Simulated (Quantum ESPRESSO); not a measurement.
# How a calculation on Cu2As3 (P-3m1, 5 atoms in the cell) responds to its settings

```
CELL_PARAMETERS angstrom
      4.05733     0.00000     0.00000
     -2.02867     3.51375     0.00000
      0.00000     0.00000     6.09021
ATOMIC_POSITIONS crystal
  Cu 0.33333 0.66667 0.78303
  Cu 0.66667 0.33333 0.21697
  As 0.00000 0.00000 0.00000
  As 0.33333 0.66667 0.35066
  As 0.66667 0.33333 0.64934
```

Base run A: LDA (PZ), PSlibrary PAW (LDA) pseudopotentials (Quantum ESPRESSO), self-consistent single point.

Its settings: ecutwfc = 55 Ry; ecutrho = 330 Ry; occupations = smearing; smearing = marzari-vanderbilt; degauss = 0.0073499 Ry; potentials = {Cu: Cu.pz-dn-kjpaw_psl.1.0.0.UPF, As: As.pz-n-kjpaw_psl.1.0.0.UPF}; K_POINTS = automatic 9 9 5 0 0 0; conv_thr = 1e-10 Ry; mixing_beta = 0.7.

The starting cell comes from a database of computed structures (which also holds hypothetical and non-ambient phases and stackings), without a prior relaxation at this level. Spin polarisation is off in run A; with an odd number of electrons in the cell that forces a metal, and a magnetic state may lie lower. In the base run, with a pressure of about -6 GPa the cell is away from its equilibrium volume at this level.

ΔF is the free energy per atom less that of run A. A dash stands where there is no value to compare (another energy zero or no entropy term, no result, no spin, no clean gap, or a mesh too coarse for one). 

Run A gave: pressure (GPa) -6.33; largest force (eV/Å) 0.082.

Runs:
- B: parallel starting moments (0.05 0.05 0 0 0 μB); nspin: default → 2
- C: parallel starting moments (0.25 0.25 0 0 0 μB); nspin: default → 2
- D: parallel starting moments (1 1 0 0 0 μB); nspin: default → 2
- E: parallel starting moments (1.5 1.5 0 0 0 μB); nspin: default → 2
- F: opposed starting moments (1 -1 0 0 0 μB); pseudopotentials: {Cu: Cu.pz-dn-kjpaw_psl.1.0.0.UPF, As: As.pz-n-kjpaw_psl.1.0.0.UPF} → {Cu1: Cu.pz-dn-kjpaw_psl.1.0.0.UPF, Cu2: Cu.pz-dn-kjpaw_psl.1.0.0.UPF, As: As.pz-n-kjpaw_psl.1.0.0.UPF}; nspin: default → 2

**Question.** Which of runs A to E ends lowest in free energy, if runs within 1 meV/atom of the lowest count as tied with it?

**Answer.** Lowest: runs A, B, D, E, C: all ended within 1 meV/atom. Run F, which uses the same potentials under two Cu labels, is not ranked, as its free energy is not listed here, but its pressure and largest force match run A's. States that were not tried could lie lower.

```csv
run,ΔF (meV/atom),pressure (GPa),largest force (eV/Å)
A,0.00,-6.33,0.082
B,0.00,-6.33,0.082
C,0.00,-6.33,0.082
D,0.00,-6.34,0.082
E,0.00,-6.34,0.082
F,–,-6.33,0.082
```
